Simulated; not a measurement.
Step 3 of the relaxation of B on the Si site + Cu interstitial in silicon, charge 0: positions (Å) and forces (eV/Å). These are PBE, PAW (plane waves to 420 eV) values and carry that method's errors. 2×2×2 shifted k-points, no spin polarisation. The relaxation began from host sites, with small random moves. Other starts of this defect can end lower.

```
65
Lattice="10.9400 0.0000 0.0000 0.0000 10.9400 0.0000 0.0000 0.0000 10.9400" Properties=species:S:1:pos:R:3:forces:R:3 pbc="T T T"
B      0.0249     0.0279     0.0156   -0.1585   -0.1713   -0.0903
Si    -0.0076     2.6831     2.6847    0.0417    0.0385    0.0456
Si     1.2470     1.2487     1.2488   -0.3584   -0.3407   -0.3454
Si     1.3531     4.0645     4.0685   -0.0136    0.0487    0.0275
Si     2.6798    -0.0073     2.6841    0.0463    0.0443    0.0394
Si     2.6785     2.6862    -0.0040    0.0634    0.0364    0.0512
Si     4.0664     1.3505     4.0646    0.0456   -0.0034    0.0436
Si     4.0628     4.0645     1.3568    0.0493    0.0541    0.0019
Si    -0.0023     0.0068     5.4709   -0.0063   -0.0112   -0.0018
Si     0.0063     2.7001     8.2291   -0.0296    0.0520   -0.0171
Si     1.3722     1.3729     6.8293   -0.0103   -0.0082    0.0310
Si     1.3690     4.1021     9.5636   -0.0070   -0.0330    0.0084
Si     2.6996     0.0100     8.2327    0.0300   -0.0393   -0.0189
Si     2.7342     2.7300     5.4526   -0.0208   -0.0020   -0.0038
Si     4.0974     1.3666     9.5767   -0.0172   -0.0029   -0.0243
Si     4.0956     4.1005     6.8258    0.0007    0.0040    0.0309
Si     0.0056     5.4653     0.0047   -0.0013    0.0050   -0.0227
Si    -0.0003     8.2270     2.7036   -0.0038    0.0005    0.0303
Si     1.3696     6.8351     1.3697   -0.0140    0.0162   -0.0023
Si     1.3604     9.5695     4.1013    0.0007   -0.0146   -0.0191
Si     2.7258     5.4557     2.7311    0.0024   -0.0162   -0.0063
Si     2.6925     8.2351    -0.0028    0.0428   -0.0281    0.0026
Si     4.0889     6.8254     4.1029    0.0244    0.0313   -0.0042
Si     4.0937     9.5611     1.3683   -0.0213    0.0313    0.0070
Si    -0.0168     5.4440     5.4490    0.0193    0.0211    0.0149
Si     0.0670     8.2196     8.2016   -0.0672    0.0012    0.0581
Si     1.3822     6.8094     6.8067    0.0112    0.0430    0.0249
Si     1.2897     9.7141     9.7021   -0.1261    0.1116    0.1308
Si     2.7421     5.4700     8.2046   -0.0160    0.0229   -0.0010
Si     2.7371     8.2109     5.4669   -0.0130   -0.0256    0.0284
Si     4.0837     6.8612     9.5793    0.0322   -0.0284   -0.0483
Si     4.0810     9.5763     6.8649    0.0434   -0.0366   -0.0274
Si     5.4672    -0.0006     0.0099   -0.0026   -0.0171    0.0006
Si     5.4553     2.7276     2.7294   -0.0151   -0.0062    0.0060
Si     6.8348     1.3658     1.3739    0.0112   -0.0003   -0.0124
Si     6.8238     4.0949     4.0998    0.0221    0.0035   -0.0027
Si     8.2312    -0.0053     2.6997   -0.0135    0.0027    0.0402
Si     8.2274     2.6990     0.0046    0.0110    0.0376   -0.0111
Si     9.5618     1.3657     4.0978    0.0065   -0.0028   -0.0178
Si     9.5664     4.0984     1.3667   -0.0156   -0.0217    0.0039
Si     5.4443    -0.0165     5.4502    0.0070    0.0353    0.0039
Si     5.4549     2.7461     8.2137    0.0331   -0.0095   -0.0253
Si     6.7947     1.3937     6.8100    0.0249    0.0038    0.0260
Si     6.8546     4.0850     9.5805   -0.0208    0.0312   -0.0290
Si     8.1897     0.0839     8.2167    0.0869   -0.0939    0.0372
Si     8.2020     2.7384     5.4664   -0.0071    0.0008    0.0243
Si     9.7117     1.3030     9.7096    0.0667   -0.1462    0.0992
Si     9.5719     4.0811     6.8613   -0.0375    0.0311   -0.0283
Si     5.4454     5.4485    -0.0062   -0.0024    0.0159    0.0127
Si     5.4570     8.2070     2.7516    0.0399   -0.0229   -0.0359
Si     6.8031     6.8077     1.3983    0.0443    0.0186   -0.0075
Si     6.8596     9.5730     4.0896   -0.0456   -0.0300    0.0262
Si     8.2056     5.4598     2.7457   -0.0179    0.0471   -0.0052
Si     8.2197     8.1917     0.0763    0.0005    0.0456   -0.0572
Si     9.5701     6.8588     4.0906   -0.0215   -0.0329    0.0162
Si     9.7120     9.7057     1.2961    0.1155    0.1112   -0.1577
Si     5.4643     5.4668     5.4648    0.0003   -0.0022    0.0188
Si     5.4788     8.2063     8.2088   -0.0478    0.0004    0.0214
Si     6.8295     6.8299     6.8366    0.0093    0.0221    0.0060
Si     6.8491     9.5681     9.5927   -0.0085    0.0146   -0.0662
Si     8.2009     5.4744     8.2081    0.0334   -0.0405   -0.0027
Si     8.2024     8.2054     5.4865    0.0125    0.0054   -0.0476
Si     9.5881     6.8405     9.5691   -0.0684    0.0211    0.0237
Si     9.5637     9.5913     6.8538   -0.0073   -0.0301   -0.0243
Cu    -1.2877    -1.2511    -1.2642    0.2366    0.2074    0.2201
```

The cell's energy here lies 0.062 eV above the relaxed end, reached after 6 steps.
